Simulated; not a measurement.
System: Mn₃GeC (Pm-3m, No. 221, 5 atoms in the cell; start mp-20180). Method: r²SCAN (PAW).

Run with plane-wave cutoff 560 eV, 14×14×14 k mesh, Fermi–Dirac smearing 0.05 eV, collinear ferromagnetic order (about 3.2 μB on each Mn), scalar-relativistic PAW data made under PBE.

Cell (relaxed at this level):

```
CELL_PARAMETERS angstrom
      4.03581     0.00000     0.00000
      0.00000     4.03581     0.00000
      0.00000     0.00000     4.03581
ATOMIC_POSITIONS crystal
  Mn 0.50000 0.00000 0.50000
  Mn 0.00000 0.50000 0.50000
  Mn 0.50000 0.50000 0.00000
  Ge 0.00000 0.00000 0.00000
  C  0.50000 0.50000 0.50000
```

**Question.** Estimate the bulk modulus that the calculation returns.

**Answer.** 
- bulk modulus = 121 GPa

The run finds no gap.

Note: the magnetic order was assumed, not searched for or taken from measurement; the bulk modulus is −V dP/dV from two relaxed cells at ±2 % in volume; the relaxation could not lower the start's symmetry, so the cell can be a saddle point above a distorted one.

Static lattice: no zero-point or thermal effects.

A start named mp-… is a Materials Project structure, which need not be a measured phase.

The program is a first-principles code.
